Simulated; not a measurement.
PBE against r2SCAN: Be, strain tensor (xx, yy, zz, yz, xz, xy) = (−1.18, −0.95, +0.64, −0.02, +0.13, +0.13) %

Consider Be in the hcp (Mg type) structure (space group P6_3/mmc, No. 194; a = 2.263 Å, c = 3.566 Å; relaxed with 0.1 eV smearing). Axes: x lies along a and z along c of the hexagonal cell.

(Cell as relaxed with PBE.)

Levels (PAW): PBE (420 eV, without spin-orbit coupling); r2SCAN (500 eV, no spin-orbit coupling).

Each level relaxes its own structure.

| base | PBE | r2SCAN |
|---|---|---|
| volume per atom | 7.91 Å³ | 7.91 Å³ |
| lattice parameter a | 2.263 Å | 2.262 Å |
| band gap | zero | zero |

The change: strain tensor (xx, yy, zz, yz, xz, xy) = (−1.18, −0.95, +0.64, −0.02, +0.13, +0.13) %; the atoms relax in the strained cell.

```json
[
 {"quantity": "energy relative to the base (free energy F)", "PBE": "+2.4 meV/atom", "r2SCAN": "___"},
 {"quantity": "pressure (mean of the normal stresses, compression positive)", "PBE": "1.7 GPa", "r2SCAN": "___"},
 {"quantity": "shortest interatomic distance", "PBE": "2.209 Å", "r2SCAN": "___"}
]
```

Problem. Predict the r2SCAN column.

Solution. 
- energy relative to the base (free energy F), r2SCAN: +2.5 meV/atom
- pressure (mean of the normal stresses, compression positive), r2SCAN: 1.8 GPa
- shortest interatomic distance, r2SCAN: 2.210 Å

The two differ in detail. Neither level is exact; r2SCAN is the comparison here, not a measurement.

No phonon test of stability was made.
